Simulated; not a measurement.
Starting structure for a constructed model of the (100) surface of fcc Rh, a layer of Fe in place of the second plane (bottom of the slab: a bare face, its two planes held).

```yaml
crystal:
  lattice:
    - [2.70822, 0.00000, 0.00000]
    - [0.00000, 2.70822, 0.00000]
    - [0.00000, 0.00000, 25.50000]
  atoms:
    - { symbol: Rh, position: [0.50000, 0.50000, 0.31461] }
    - { symbol: Rh, position: [0.00000, 0.00000, 0.38971] }
    - { symbol: Rh, position: [0.50000, 0.50000, 0.46480] }
    - { symbol: Rh, position: [0.00000, 0.00000, 0.53990] }
    - { symbol: Fe, position: [0.50000, 0.50000, 0.61265] }
    - { symbol: Rh, position: [0.00000, 0.00000, 0.68539] }
```

Computed with PBE (plane waves to 420 eV, PAW).

Set-up: 6 atoms, 9.5 Å thick at the start (thin: gaps and levels are the slab's own); mesh 14x14x1; 0.1 eV smearing; dipole correction on; 2 atoms held, the rest relaxed; held to the start's symmetry, so lower structures may exist; spin-polarised, no spin-orbit, no U. Held atoms (counted from 1): 1, 2.

Which atoms move most when this structure relaxes, how far, and what energy is gained?

the energy falls by 0.073 eV. The run ends with a moment of 3.2 μB a cell. It is one candidate, not shown to be the stable structure of the face. Moves over a fifth of the largest (Å, atoms counted from 1):

```
atom    Δx    Δy     Δz
----  ----  ----  -----
Rh6   0.00  0.00  -0.20
```

Path of the relaxation:

| step | E − E_final (eV) | largest force component (eV/Å) |
|---|---|---|
| 1 | 0.073 | 0.791 |
| 2 | 0.002 | 0.127 |
| 3 | 0.000 | 0.006 |
| 4 | 0.000 | 0.006 |
